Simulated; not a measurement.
## Cell volume against guest size in antipolar orthorhombic HfO2

Cells of 16 cation and 32 anion sites of HfO2, atoms and cell relaxed at PBE from the phase named, static lattice at 0 K. Metal guests replace cations. Two guests sit on neighbouring sites. A vacancy empties an O site next to the guests. Where both kinds of O site were run, the lower is taken. These are ordered model cells; other placings weren't searched.

Plane-wave PAW runs of the program, PBE at 420 eV, without spin–orbit coupling or a Hubbard term. No spin polarisation.

Radii are Shannon's six-fold crystal radii of the formal state, as pymatgen tabulates them.

This series is shown because its other rows lie near a line; not every series does.

```json
[
 {"cell": "with two Al and one O vacancy", "radius (Å)": "0.68", "cell volume (Å³)": "531.4"},
 {"cell": "with two Ga and one O vacancy", "radius (Å)": "0.76", "cell volume (Å³)": "537.6"},
 {"cell": "with two Sc and one O vacancy", "radius (Å)": "0.89", "cell volume (Å³)": "544.2"},
 {"cell": "with two In and one O vacancy", "radius (Å)": "0.94", "cell volume (Å³)": "?"},
 {"cell": "with two Lu and one O vacancy", "radius (Å)": "1.00", "cell volume (Å³)": "554.7"},
 {"cell": "with two Y and one O vacancy", "radius (Å)": "1.04", "cell volume (Å³)": "557.8"},
 {"cell": "with two La and one O vacancy", "radius (Å)": "1.17", "cell volume (Å³)": "567.0"}
]
```

Fit a straight line to the 6 rows with values and predict the withheld one.

The means are 0.923 Å and 548.78 Å³; Σ(x − x̄)(y − ȳ) = 12.208 and Σ(x − x̄)² = 0.1673, so the slope is 72.96 Å³ per Å, and the rows scatter about the line by 0.98 Å³ (root mean square). At 0.94 the line gives 548.78 + (72.96) × (0.017) = 550.0 Å³. The run itself gave 550.7 Å³, +0.7 Å³ from the line.
